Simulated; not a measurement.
System: LiGaO2 (R-3m, No. 166, 4 atoms in the cell; start mp-8002; a measured phase of this formula has another space group). Method: PBE-D3(BJ) (PAW).

Settings: plane-wave cutoff 500 eV, 16×16×16 k mesh, Fermi–Dirac smearing 0.05 eV, scalar-relativistic PAW data made under PBE.

Cell (relaxed at this level):

```yaml
crystal:
  lattice:
    - [1.46075, 0.84336, 4.79223]
    - [-1.46075, 0.84336, 4.79223]
    - [0.00000, -1.68673, 4.79223]
  atoms:
    - { symbol: Li, position: [0.00000, 0.00000, 0.00000] }
    - { symbol: Ga, position: [0.50000, 0.50000, 0.50000] }
    - { symbol: O, position: [0.75714, 0.75714, 0.75714] }
    - { symbol: O, position: [0.24286, 0.24286, 0.24286] }
```

Task: What does this level give for the band gap?

Result: 
- band gap: 3.99 eV (on the SCF k mesh)

Note: the relaxation could not lower the start's symmetry, so the cell can be a saddle point above a distorted one.

Spin–orbit coupling is not included.

Cost on a shared machine: around 2.4 core-minutes (rough).

A start named mp-… is a Materials Project structure, which need not be a measured phase.
